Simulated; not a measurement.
## Input and output of a self-consistent single point for Fe (Im-3m, 1 atom in the cell) (unnamed code)

Method of the run: PBE (plane waves, PAW; the unnamed code).

Input as run:

Unnamed-code input:
```yaml
crystal:
  lattice:
    - [-1.43069500, 1.43069500, 1.43069500]
    - [1.43069500, -1.43069500, 1.43069500]
    - [1.43069500, 1.43069500, -1.43069500]
  atoms:
    - { symbol: Fe, position: [0.00000000, 0.00000000, 0.00000000], spin: 2.5 }
basis:
  ecutwfc: 420.0 eV
kpoints:
  mp_grid: { grid: [16, 16, 16] }
hamiltonian:
  xc: pbe
  pseudopotentials: { kind: paw }
magnetization:
  spin_polarized: true
scf:
  occupations: { method: gaussian, width: 0.1 eV }
output:
  forces: true
  eigenvalues: true
  stress: true
```

Output, abridged:

```
WARN dft: RAYON_NUM_THREADS=1 ignored (pool sized by the plan → 1); use --threads N
Pseudopotentials: kind: paw
Pseudopotential: Fe, paw, valence charge 16
Crystal: 1 atoms, lattice volume = 11.714 Å³
Basis set: ecut = 420 eV, 225 PW (Γ), exchange–correlation on 36×36×36 points (8 copies of the dense FFT grid, shifted against one another)
Bands: 14, of which v1, the nominal top of the filled ones, is band 8 counted from 1 (7 counted from 0)
Symmetry: 48 space group operations
Space group: Im-3m (ITA 229), of the structure as read, at distance tolerance 2.3e-5 Å
Magnetic group: BNS 229.140 (UNI 1642), of the structure as read, at distance tolerance 2.3e-5 Å
k-points: 145 of 4096
Initial density: superposition of atomic densities (chi_scale 0.1, normalization cell)
Starting moments: Σ|m| = 2.5 μB on 1 of 1 site
Initial wavefunctions: pseudopotential atomic-orbital guess
Eigensolver: davidson
Functional: x = pbe(κ = 0.804, μ = 0.2195149727645171), c = pbe(β = 0.06672455060314922)
SCF iter   1: F=—  HF=-4480.550887 eV  |F-HF|=—  |Δ(HF+E_count)|=         —  Δρ=8.23e-2 (↑8.23e-2 ↓6.94e-2)  dr2=1.56e0  dr2_m=8.92e-2  M=2.092 μB ∫|m|=2.127 μB  β_m=0.30  ethr=3.10e-3  ⟨swp⟩=4.7  Hψ=19272  notcnv=0
Mixer restart at iter 1: flushing history
all-band conjugate gradients solve this SCF's bands
preconditioner: auto → none
SCF iter   2: F=—  HF=-4479.904815 eV  |F-HF|=—  |Δ(HF+E_count)|=   6.46e-1  Δρ=4.22e-2 (↑4.22e-2 ↓2.22e-2)  dr2=4.69e-2  dr2_m=9.80e-2  M=2.282 μB ∫|m|=2.353 μB  β_m=0.28  ethr=3.10e-3  ⟨swp⟩=3.1  Hψ=10082  notcnv=0  defer=357
SCF iter   3: F=—  HF=-4480.100771 eV  |F-HF|=—  |Δ(HF+E_count)|=   1.96e-1  Δρ=2.25e-2 (↑2.25e-2 ↓2.04e-2)  dr2=4.52e-3  dr2_m=4.57e-2  M=2.249 μB ∫|m|=2.329 μB  β_m=0.64  ethr=2.93e-4  ⟨swp⟩=2.8  Hψ=8050  notcnv=0  defer=359
SCF iter   4: F=—  HF=-4480.461902 eV  |F-HF|=—  |Δ(HF+E_count)|=   3.61e-1  Δρ=1.68e-2 (↑1.68e-2 ↓2.61e-3)  dr2=2.65e-2  dr2_m=7.31e-3  M=2.265 μB ∫|m|=2.378 μB  β_m=0.82  ethr=2.83e-5  ⟨swp⟩=2.2  Hψ=7968  notcnv=0  defer=356
SCF iter   5: F=—  HF=-4480.478868 eV  |F-HF|=—  |Δ(HF+E_count)|=   1.70e-2  Δρ=1.32e-3 (↑5.17e-4 ↓1.32e-3)  dr2=3.91e-5  dr2_m=7.50e-5  M=2.251 μB ∫|m|=2.372 μB  β_m=0.77  ethr=2.83e-5  ⟨swp⟩=2.1  Hψ=8479  notcnv=0  defer=358
SCF iter   6: F=—  HF=-4480.479470 eV  |F-HF|=—  |Δ(HF+E_count)|=   6.02e-4  Δρ=3.97e-4 (↑3.97e-4 ↓3.38e-4)  dr2=5.78e-7  dr2_m=1.44e-5  M=2.251 μB ∫|m|=2.372 μB  β_m=0.88  ethr=2.44e-7  ⟨swp⟩=2.3  Hψ=6929  notcnv=0  defer=356
SCF iter   7: F=—  HF=-4480.479474 eV  |F-HF|=—  |Δ(HF+E_count)|=   4.20e-6  Δρ=1.46e-4 (↑2.45e-5 ↓1.46e-4)  dr2=1.48e-6  dr2_m=7.35e-7  M=2.251 μB ∫|m|=2.373 μB  β_m=0.94  ethr=3.61e-9  ⟨swp⟩=2.0  Hψ=6356  notcnv=0  defer=356
SCF iter   8: F=—  HF=-4480.479475 eV  |F-HF|=—  |Δ(HF+E_count)|=   6.34e-7  Δρ=4.36e-5 (↑3.19e-5 ↓4.36e-5)  dr2=1.24e-8  dr2_m=1.52e-7  M=2.251 μB ∫|m|=2.373 μB  β_m=0.97  ethr=3.61e-9  ⟨swp⟩=2.1  Hψ=5350  notcnv=0  defer=356
SCF iter   9: F=-4480.479475 eV  HF=-4480.479475 eV  |F-HF|=1.99e-10  |Δ(HF+E_count)|=   3.10e-9  Δρ=4.27e-6 (↑4.27e-6 ↓1.93e-6)  dr2=7.73e-10  dr2_m=9.28e-10  M=2.251 μB ∫|m|=2.373 μB  ethr=7.77e-11  ⟨swp⟩=4.6  Hψ=15626  notcnv=0
SCF 1 converged in 9 iterations: F = -4480.479475 eV  dr2 = 7.73e-10
SCF converged after 9 iterations
Magnetization: 2.2512 μB (9.1256 up, 6.8744 down)
Absolute magnetization: 2.3731 μB (∫|ρ↑−ρ↓|, with the PAW one-centre terms)
Spin contamination: 0.0403 ħ² per cell (⟨S²⟩ above its minimum at these occupations)
Per-site moments (μB) at R_I (Å): [(2.3015304149799443, 1.0221900274305864)]
Free energy (F): -4480.479475 eV
Harris-Foulkes:  -4480.479475 eV  (|F-HF|=1.99e-10)
Internal energy: -4480.474522 eV  (E = F + TS)
E sigma→0 (E₀):  -4480.476998 eV
Entropy (-TS):   -0.004953 eV (-4.953 meV/atom)
Fermi energy:    17.846117 eV
--- Per-component energies (eV) ---
  E_band       = -221.539445
  E_kinetic    = 349.584384
  E_local      = -2101.887446  (includes V_loc(G=0)·N_el)
  E_nonlocal   = 218.905110
  E_hartree    = 881.180481
  E_xc         = -117.574858
  E_vxc        = -151.377550  (∫ρ·V_xc dr)
  E_paw        = -1366.483098  (= ΣΔE_a)
  E_vpaw       = -299.123971  (= ΣTr[D̂ρ^β])
  E_aug_tail   = 0.000735  (compensation charges beyond the density's cutoff)
  E_ewald      = -2344.199830
  E_smearing   = -0.004953  (= −TS)
  E_closure    = -0.000000  (closes the sum)
  Σ components = -4480.479475   (vs F -4480.479475, Δ=0.00e0)
--- Forces (eV/Å), atoms counted from 1 ---
  atom   1  Fe    -0.00000000    -0.00000000     0.00000000
  max |Σ_I F_I| component: 2.30e-31 eV/Å
--- Stress (GPa, compression-positive) ---
       -5.006363       0.000000      -0.000000
       -0.000000      -5.006363      -0.000000
        0.000000       0.000000      -5.006363
  P = ⅓ Tr σ = -5.0064 GPa (-50.064 kbar)
  The stress holds the Pulay correction. Without it, at fixed plane waves, as pw.x and ABINIT print it: P = -5.0987 GPa
--- Band table (eV; the first three rows and the last of 290) ---
  k-point 0 ↑: bands = ["-70.2093", "-36.0273", "-36.0273", "-36.0273", "9.4927", "15.5919", "15.5919", "15.5919", "16.7630", "16.7630", "41.9414", "41.9414", "41.9414", "47.2024"]
  k-point 1 ↑: bands = ["-70.2067", "-36.0417", "-36.0321", "-36.0273", "9.6515", "15.5494", "15.5886", "15.6756", "16.7206", "16.7663", "40.9859", "41.7371", "41.8526", "46.5019"]
  k-point 2 ↑: bands = ["-70.1991", "-36.0827", "-36.0458", "-36.0272", "10.1158", "15.4297", "15.5627", "15.9189", "16.6301", "16.7774", "38.7819", "40.9762", "41.6357", "45.1299"]
  k-point 144 ↓: bands = ["-67.3632", "-33.6533", "-33.6533", "-33.6533", "15.0049", "15.0049", "20.1991", "20.1991", "20.1991", "27.7272", "27.7272", "27.7272", "34.2178", "34.2178"]
```

The run converged in 9 iterations.

The starting cell has typed, rounded lattice constants, without a prior relaxation at this level. Its lattice was rescaled by up to half a per cent. With one magnetic atom in the cell only a parallel order is possible. With a pressure of about -5 GPa the cell is away from its equilibrium volume at this level. The unnamed code's pressure includes its estimate of the finite-basis (Pulay) stress.
